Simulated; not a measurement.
AgI, thickness series

The parent structure is AgI in the wurtzite structure (space group P6_3mc, No. 186; a = 4.6852 Å, c = 7.6621 Å). Axes: x lies along a and z along c of the hexagonal cell.

Free-standing slabs (4 atom(s) a layer) normal to the y axis with 15 Å of vacuum; in-plane cell held at bulk.

Level of theory: Kohn–Sham DFT with the PBE functional, run with PAW and 420 eV plane waves, spin-orbit coupling left out.

Notes on the quantities. layer's space group: with vacuum.

| change | band gap | layer's space group | thickness between the outermost nuclei | shortest interatomic distance |
|---|---|---|---|---|
| base | 1.37 eV | – | – | 2.870 Å |
| 1 layer | 2.02 eV | Pmn2_1 (No. 31) | 1.91 Å | 2.767 Å |
| 2 layers | 1.78 eV | Pmc2_1 (No. 26) | 5.78 Å | 2.736 Å |
| 3 layers | 1.66 eV | Pmn2_1 (No. 31) | 9.80 Å | 2.734 Å |
| 4 layers | 1.58 eV | Pmc2_1 (No. 26) | 13.85 Å | 2.732 Å |

With I present, leaving out spin-orbit coupling can change the band edges. No phonon test of stability was made.
